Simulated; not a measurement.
Starting geometry of a relaxation of a model of amorphous Cu$_{24}$Zr$_{24}$, as a machine-learned potential (CHGNet) left it. It is a model cell: composition and starting density were chosen by hand, and all elements were melted together.

```xyz
48
Lattice="9.4719 0.0000 0.0000 0.0000 9.4719 0.0000 0.0000 0.0000 9.4719" Properties=species:S:1:pos:R:3 pbc="T T T"
Cu     5.1025     3.7093     6.0086
Cu     8.5970     7.9041     1.3437
Cu     3.2439     2.9041     0.2008
Cu     3.7283     3.7031     3.9054
Cu     6.8251     1.8894     7.1764
Cu     9.0297     2.9134     3.9944
Cu     9.4461     2.1002     6.4285
Cu     6.3785     8.7110     0.3891
Cu     0.1891     5.7317     0.8302
Cu     2.3400     5.1351     9.3131
Cu     4.5817     4.5389     1.6558
Cu     6.8462     1.6602     0.2201
Cu     6.4461     6.3830     1.5942
Cu     7.8793     7.0152     5.8451
Cu     4.2458     1.4204     5.9967
Cu     3.4670     7.5212     6.9403
Cu     1.1989     8.5692     2.8892
Cu     1.2969     1.4826     9.0016
Cu     2.3750     0.8673     1.6233
Cu     1.2942     4.5224     4.7594
Cu     1.5606     7.3118     4.9619
Cu     4.1410     8.5377     1.6917
Cu     3.3570     5.6100     5.4944
Cu     5.5686     6.0072     6.7921
Zr     0.8573     6.2275     7.2376
Zr     6.0027     8.7276     6.5681
Zr     2.4783     3.3678     7.0612
Zr     1.9955     1.6652     4.2396
Zr     7.6085     6.3922     8.6177
Zr     8.5618     9.4030     8.2175
Zr     6.6232     8.5980     3.1845
Zr     8.9719     6.1643     3.4796
Zr     1.6451     8.0845     0.1615
Zr     4.8410     1.7773     2.1636
Zr     4.4722     6.7290     9.2249
Zr     7.9172     4.3466     6.0605
Zr     7.4042     3.8814     1.9654
Zr     8.9968     3.4513     8.8012
Zr     4.2605     0.6135     8.6823
Zr     5.6041     3.8299     8.6765
Zr     8.9082     1.0641     1.8852
Zr     8.9357     9.3112     4.9365
Zr     1.8671     0.0648     6.7958
Zr     1.3787     3.5802     1.9899
Zr     3.8522     8.6803     4.3522
Zr     2.7525     6.2309     2.6425
Zr     5.7252     5.7108     4.0942
Zr     6.5444     1.9331     4.4956
```

Method: PBE, scalar-relativistic without spin-orbit coupling (plane waves to 420 eV, PAW). Sampling: one k-point at (1/4, 1/4, 1/4); Fermi-Dirac width 0.1 eV; no spin polarisation. One k-point is coarse where levels lie close to the Fermi energy, as here: forces can move by some tenths of an eV/Å on a denser mesh. The cell may change its volume and shape.

Cut-offs for bonds: Cu-Cu 3.20 Å, Cu-Zr 3.78 Å, Zr-Zr 4.04 Å.

### Question
What does the relaxation do?

### Answer
The energy falls by 21 meV/atom in 13 steps, and the largest force component goes from 0.55 to 0.024 eV/Å. The run converged. The volume changes by -0.0 %, to 849.4 Å³ (the energy change holds a step of up to some meV/atom where a fresh plane-wave basis is taken at the new cell). The cell does not stay cubic: its vectors become (9.23, 0.13, -0.02), (0.13, 9.49, 0.40) and (-0.02, 0.40, 9.71) Å. Stress components of up to 0.03 GPa stay. Mean coordination at one set of cut-offs (metal atoms count anions alone where O, N, F or Cl are present): Cu 10.58 to 10.79, Zr 14.83 to 15.12.

### Question
Which 6 atoms move most, and how (Å, apart from the cell's own change and a common shift)?

### Answer

```tsv
atom	dx	dy	dz
Cu16	-0.31	-0.81	0.07
Zr25	-0.32	0.41	0.35
Cu21	-0.26	-0.48	0.13
Zr45	-0.37	-0.28	0.11
Zr47	0.21	-0.40	-0.06
Zr35	0.02	0.43	-0.05
```
